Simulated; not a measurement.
The reference is Cs$_{2}$AgBiBr$_{6}$ (space group Fm-3m, No. 225).

```yaml
crystal:
  lattice:
    - [0.00000, 5.59369, 5.59369]
    - [5.59369, 0.00000, 5.59369]
    - [5.59369, 5.59369, 0.00000]
  atoms:
    - { symbol: Bi, position: [0.00000, 0.00000, 0.00000] }
    - { symbol: Ag, position: [0.50000, 0.50000, 0.50000] }
    - { symbol: Cs, position: [0.25000, 0.25000, 0.25000] }
    - { symbol: Cs, position: [0.75000, 0.75000, 0.75000] }
    - { symbol: Br, position: [0.25391, 0.74609, 0.25391] }
    - { symbol: Br, position: [0.25391, 0.74609, 0.74609] }
    - { symbol: Br, position: [0.74609, 0.25391, 0.74609] }
    - { symbol: Br, position: [0.74609, 0.25391, 0.25391] }
    - { symbol: Br, position: [0.25391, 0.25391, 0.74609] }
    - { symbol: Br, position: [0.74609, 0.74609, 0.25391] }
```

Cartesian axes are those of the cell as printed.

Method: PBEsol/PAW, scalar-relativistic without spin-orbit coupling.

One thing is altered: the cell is compressed by 0.75 % along z with no lateral relaxation; the atoms relax in the strained cell.

Task: Predict the stress tensor and what it implies for the stiffness.

Result: Stress of the strained cell less that of the base (GPa, compression positive):
```
   0.13    0.00    0.00
   0.00    0.13    0.00
   0.00    0.00    0.36
```

Then −Δσ_ii/ε with ε = -0.0075 gives relaxed-ion elastic constants: C33 ≈ 48 GPa.

Stability against distortions was not tested.
